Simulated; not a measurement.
rock salt CdO, (001) cell, strained to ZrC (held in plane at the lattice of ZrC): strain -1.23 and -1.23 % in plane, +1.40 % along the normal after relaxing.

```yaml
crystal:
  lattice:
    - [3.32992, 0.00000, 0.00000]
    - [0.00000, 3.32992, 0.00000]
    - [0.00000, 0.00000, 4.83461]
  atoms:
    - { symbol: Cd, position: [0.00000, 0.00000, 0.00000] }
    - { symbol: O, position: [0.50000, 0.50000, 0.00000] }
    - { symbol: Cd, position: [0.50000, 0.50000, 0.50000] }
    - { symbol: O, position: [0.00000, 0.00000, 0.50000] }
```

Levels used, each named beside its values: PBE (plane waves to 420 eV, PAW); HSE06 (plane waves to 420 eV, PAW). Geometries and values that name no level are of the first. Spin–orbit coupling is left out; PBE gaps are too small against experiment. Its k-point mesh 9×9×7, Fermi–Dirac width 0.01 eV. HSE06 ran on meshes of its own (6×6×4); its edges and gaps are taken over the mesh and over extra points off it, mostly where PBE has its edges.

All levels ran on one geometry.

| level | mesh | gap (eV) | valence edge over the mean potential (eV) | conduction edge (eV) |
|---|---|---|---|---|
| PBE | 9×9×7 | closed, bands overlapping by 0.5 | – | – |
| HSE06 | 6×6×4 | (withheld) | (withheld) | (withheld) |

Problem. Some entries are withheld; supply them.

Solution. 
- HSE06, gap (eV): 0.75
- HSE06, valence edge over the mean potential (eV): 2.35
- HSE06, conduction edge (eV): 3.11
